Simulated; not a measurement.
Consider the formation energy of the neutral V_Si in SiC (3C, zinc blende, F-43m). Reaction: 108 SiC (3C, zinc blende) → cell A + Si (diamond).

Cell A: a supercell of 216 sites of SiC (3C, zinc blende, F-43m) with one empty Si site amid 4 C; spin state with PBE: moments up on 3 and down on 1 atoms, net moment 2.0 μB a cell, k-point mesh 2×2×2.
```
CELL_PARAMETERS angstrom
     13.13917     0.00000     0.00000
      0.00000    13.13917     0.00000
      0.00000     0.00000    13.13917
ATOMIC_POSITIONS crystal
  Si 0.08322 0.08338 0.08338
  C  0.99988 0.00012 0.00005
  Si 0.24987 0.25003 0.08343
  C  0.16649 0.16673 0.00005
  Si 0.24985 0.08337 0.25002
  C  0.16654 0.00007 0.16671
  Si 0.08329 0.24995 0.24996
  C  0.99991 0.16670 0.16666
  Si 0.08320 0.08341 0.41665
  C  0.00013 0.00030 0.33335
  Si 0.24939 0.24955 0.41692
  C  0.16630 0.16648 0.33335
  Si 0.24980 0.08333 0.58355
  C  0.16635 0.00026 0.50021
  Si 0.08311 0.25011 0.58344
  C  0.99983 0.16677 0.50013
  Si 0.08316 0.08344 0.75009
  C  0.99985 0.00020 0.66678
  Si 0.24970 0.24998 0.75019
  C  0.16641 0.16675 0.66678
  Si 0.24982 0.08338 0.91679
  C  0.16649 0.00012 0.83344
  Si 0.08316 0.25008 0.91672
  C  0.99979 0.16681 0.83336
  Si 0.08327 0.41662 0.08336
  C  0.99985 0.33338 0.99997
  Si 0.24964 0.58358 0.08320
  C  0.16635 0.49995 0.99991
  Si 0.24994 0.41660 0.25015
  C  0.16651 0.33330 0.16667
  Si 0.08328 0.58338 0.25009
  C  0.00012 0.49996 0.16659
  Si 0.08328 0.41674 0.41671
  C  0.00004 0.33333 0.33325
  Si 0.25014 0.58334 0.41683
  C  0.16665 0.50006 0.33346
  Si 0.24969 0.41661 0.58355
  C  0.16635 0.33331 0.50019
  Si 0.08328 0.58345 0.58342
  C  0.99982 0.50015 0.50002
  Si 0.08311 0.41673 0.75006
  C  0.99971 0.33347 0.66669
  Si 0.24939 0.58325 0.75061
  C  0.16635 0.49998 0.66686
  Si 0.24979 0.41662 0.91683
  C  0.16641 0.33339 0.83342
  Si 0.08319 0.58351 0.91676
  C  0.99983 0.50003 0.83340
  Si 0.08324 0.75015 0.08340
  C  0.00013 0.66681 0.99987
  Si 0.24985 0.91676 0.08341
  C  0.16654 0.83347 0.00010
  Si 0.24986 0.75009 0.25007
  C  0.16647 0.66681 0.16672
  Si 0.08324 0.91676 0.25002
  C  0.99998 0.83349 0.16669
  Si 0.08328 0.75007 0.41679
  C  0.99986 0.66674 0.33343
  Si 0.24964 0.91697 0.41658
  C  0.16647 0.83345 0.33335
  Si 0.24994 0.75002 0.58357
  C  0.16665 0.66671 0.50010
  Si 0.08328 0.91681 0.58354
  C  0.00012 0.83358 0.50020
  Si 0.08329 0.75021 0.75021
  C  0.00005 0.66692 0.66683
  Si 0.24987 0.91673 0.75014
  C  0.16651 0.83350 0.66687
  Si 0.24984 0.75015 0.91680
  C  0.16630 0.66681 0.83370
  Si 0.08322 0.91678 0.91678
  C  0.99990 0.83351 0.83347
  Si 0.41646 0.08337 0.08341
  C  0.33314 0.00007 0.00010
  Si 0.58335 0.24955 0.08296
  C  0.49979 0.16647 0.99986
  Si 0.58323 0.08332 0.25009
  C  0.49979 0.00014 0.16673
  Si 0.41648 0.25005 0.25004
  C  0.33312 0.16663 0.16668
  Si 0.41653 0.08332 0.41679
  C  0.33316 0.00014 0.33335
  Si 0.58313 0.25011 0.41669
  C  0.49987 0.16674 0.33343
  Si 0.58315 0.08333 0.58343
  C  0.49989 0.99996 0.50010
  Si 0.41617 0.24973 0.58361
  C  0.33303 0.16648 0.50020
  Si 0.41639 0.08332 0.75021
  C  0.33310 0.00010 0.66687
  Si 0.58265 0.24984 0.75033
  C  0.49968 0.16656 0.66683
  Si 0.58309 0.08341 0.91676
  C  0.49979 0.00030 0.83369
  Si 0.41639 0.24995 0.91686
  C  0.33309 0.16670 0.83347
  Si 0.41659 0.41660 0.08350
  C  0.33310 0.33330 0.00007
  Si 0.58327 0.58334 0.08371
  C  0.49989 0.50006 0.00021
  Si 0.58390 0.41629 0.24967
  C  0.49991 0.33232 0.16577
  Si 0.41681 0.58412 0.25038
  C  0.33264 0.49991 0.16620
  Si 0.41610 0.41630 0.41746
  C  0.33221 0.33232 0.33347
  C  0.49142 0.49042 0.32499
  Si 0.58094 0.41687 0.58329
  C  0.49936 0.33290 0.50028
  Si 0.41610 0.58270 0.58387
  C  0.33298 0.49978 0.50039
  Si 0.41617 0.41655 0.75044
  C  0.33301 0.33326 0.66691
  Si 0.58313 0.58347 0.75006
  C  0.49936 0.49988 0.66727
  Si 0.58315 0.41674 0.91684
  C  0.49968 0.33333 0.83361
  Si 0.41653 0.58338 0.91685
  C  0.33303 0.49997 0.83369
  Si 0.41651 0.75010 0.08342
  C  0.33316 0.66681 0.00003
  Si 0.58302 0.91697 0.08320
  C  0.49979 0.83345 0.00003
  Si 0.58248 0.74979 0.25037
  C  0.49978 0.66682 0.16670
  Si 0.41651 0.91675 0.25008
  C  0.33318 0.83342 0.16675
  Si 0.41681 0.74979 0.41605
  C  0.33313 0.66682 0.33335
  Si 0.58327 0.91646 0.41683
  C  0.49978 0.83347 0.33335
  Si 0.58390 0.75050 0.58387
  C  0.49142 0.67518 0.50975
  Si 0.41659 0.91667 0.58357
  C  0.33264 0.83397 0.50025
  Si 0.41648 0.75012 0.75011
  C  0.33221 0.66670 0.66784
  Si 0.58335 0.91721 0.75061
  C  0.49991 0.83440 0.66784
  Si 0.58322 0.75007 0.91684
  C  0.49986 0.66674 0.83342
  Si 0.41646 0.91676 0.91680
  C  0.33312 0.83348 0.83354
  Si 0.74998 0.08333 0.08336
  C  0.66665 0.00026 0.99991
  Si 0.91662 0.24998 0.08327
  C  0.83322 0.16675 0.99997
  Si 0.91665 0.08331 0.24996
  C  0.83331 0.00009 0.16667
  Si 0.75005 0.24973 0.24973
  C  0.66663 0.16648 0.16659
  Si 0.74986 0.08333 0.41672
  C  0.66654 0.99996 0.33346
  Si 0.91677 0.24983 0.41621
  C  0.83327 0.16656 0.33324
  Si 0.91649 0.08350 0.58344
  C  0.83330 0.00026 0.50019
  Si 0.74963 0.25016 0.58320
  C  0.66645 0.16678 0.50001
  Si 0.74987 0.08350 0.75005
  C  0.66662 0.00026 0.66686
  Si 0.91641 0.25019 0.74997
  C  0.83313 0.16689 0.66669
  Si 0.91652 0.08345 0.91672
  C  0.83322 0.00020 0.83341
  Si 0.74987 0.25011 0.91668
  C  0.66657 0.16677 0.83340
  Si 0.74999 0.41662 0.08326
  C  0.66662 0.33330 0.99992
  Si 0.91705 0.58325 0.08295
  C  0.83330 0.49998 0.99991
  Si 0.91688 0.41656 0.24973
  C  0.83334 0.33326 0.16658
  Si 0.75031 0.58270 0.24967
  C  0.66683 0.49978 0.16655
  Si 0.74974 0.41687 0.41450
  C  0.66672 0.33290 0.33293
  Si 0.91650 0.58347 0.41669
  C  0.83371 0.49988 0.33293
  Si 0.91644 0.41697 0.58320
  C  0.83347 0.33313 0.50008
  Si 0.74973 0.58567 0.58329
  C  0.67455 0.49206 0.50811
  Si 0.74963 0.41698 0.75000
  C  0.66652 0.33313 0.66703
  Si 0.91677 0.58395 0.75033
  C  0.83347 0.50008 0.66703
  Si 0.91649 0.41673 0.91667
  C  0.83313 0.33347 0.83327
  Si 0.74986 0.58345 0.91684
  C  0.66645 0.50015 0.83338
  Si 0.75000 0.75002 0.08350
  C  0.66653 0.66671 0.00021
  Si 0.91658 0.91673 0.08343
  C  0.83330 0.83350 0.00007
  Si 0.91656 0.75013 0.25004
  C  0.83429 0.66670 0.16577
  Si 0.75000 0.91667 0.25015
  C  0.66669 0.83397 0.16620
  Si 0.75031 0.75050 0.41746
  C  0.67618 0.67518 0.32499
  Si 0.91705 0.91721 0.41692
  C  0.83428 0.83439 0.33347
  Si 0.91688 0.75044 0.58361
  C  0.83370 0.66724 0.50028
  Si 0.74999 0.91691 0.58355
  C  0.66682 0.83362 0.50039
  Si 0.75004 0.75044 0.75044
  C  0.66672 0.66725 0.66727
  Si 0.91662 0.91690 0.75018
  C  0.83334 0.83359 0.66691
  Si 0.91665 0.75021 0.91685
  C  0.83326 0.66692 0.83361
  Si 0.74998 0.91681 0.91684
  C  0.66663 0.83358 0.83368
```

Reference: Si (diamond, Fd-3m), 2 atoms in the cell, k-point mesh 10×10×10 on the run's own vectors. Conventional cell: a = b = c = 5.470 Å, α = β = γ = 90.00°.

Reference: SiC (3C, zinc blende, F-43m), 216 atoms in the cell, the relaxed perfect crystal repeated, atoms not moved again, k-point mesh 2×2×2 on the run's own vectors.

All numbers come from an electronic-structure code, plane waves with PAW, the program's default PAW set, cutoff 420 eV. The structures are at rest with PBE, within the held lattices. Neutral cells; Fermi-Dirac smearing of at most 0.05 eV in the solids, energies taken to zero width. Larger cells are relaxed from a start prepared with the learned potential CHGNet, on a coarser mesh till forces fall under 0.03 eV/Å, which some starts already meet. A dispersion term (D3(BJ), or D4 for r2SCAN) was computed beside these levels and is taken off wherever the name lacks it. Space groups of crystals are read within 0.01 Å. Nuclei at rest; no vibrational terms. Cells are local rest points, mostly with their start's symmetry. Spin states are those reached from the starting moments, not proven ground states. No correction for cell size. Mesh and cell size may move defect energies by 0.1 eV or more. The value holds for the reservoirs listed; other chemical potentials shift it.

Question: Give the value at the level PBE.

Answer: 7.63 eV, for 108 SiC (3C, zinc blende) → cell A + Si (diamond).
